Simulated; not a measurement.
**Formation energies phosphides, arsenides and antimonides**

Each is the energy of the compound less that of its elements in their usual solids (graphite, black P, α-B, solid Br, I and Hg) or diatomic gases, per atom. Values in eV/atom.

All numbers come from an electronic-structure code, plane waves with PAW, its PAW set soft_1, cutoff 420 eV, 500 eV for r2SCAN. The structures are at rest with PBE+D3(BJ); other levels are single points on them. HSE06 runs on coarser k-point meshes, mended by the PBE difference between the two meshes. Some cells are metallic or hold partly filled levels, where a hybrid on a coarse mesh is less sure. Neutral cells; Fermi-Dirac smearing of at most 0.10 eV in the solids, energies taken to zero width. The lattices are those relaxed with PBE+D3(BJ), so at other levels the solids can be strained, which adds to the spread. A dispersion term (D3(BJ), or D4 for r2SCAN) was computed beside these levels and is taken off wherever the name lacks it. Space groups of crystals are read within 0.01 Å. No zero-point or thermal terms. The runs are scalar-relativistic, without spin-orbit coupling. † marks rows with a model cell or a structure that isn't matched here to a measured phase.

```tsv
system	PBE	PBE+D3(BJ)	r2SCAN	r2SCAN+D4	HSE06
AlAs (zinc blende)	-0.49	-0.42	-0.64	-0.62	-0.64
AlP (zinc blende)	-0.65	-0.58	-0.77	-0.74	-0.76
GaP (wurtzite) †	-0.44	-0.41	-0.54	-0.53	-0.53
InSb (wurtzite) †	-0.12	-0.03	-0.24	-0.22	-0.22
```

Over these rows alone:
- PBE+D3(BJ) less PBE: mean 0.07, median 0.07, from 0.03 to 0.09 eV/atom.
- r2SCAN less PBE: mean -0.12, median -0.12, from -0.15 to -0.10 eV/atom.
- r2SCAN+D4 less PBE: mean -0.10, median -0.10, from -0.12 to -0.09 eV/atom.
- HSE06 less PBE: mean -0.11, median -0.11, from -0.15 to -0.09 eV/atom.

The four rows are a draw from the systems computed at all these levels, not a survey.
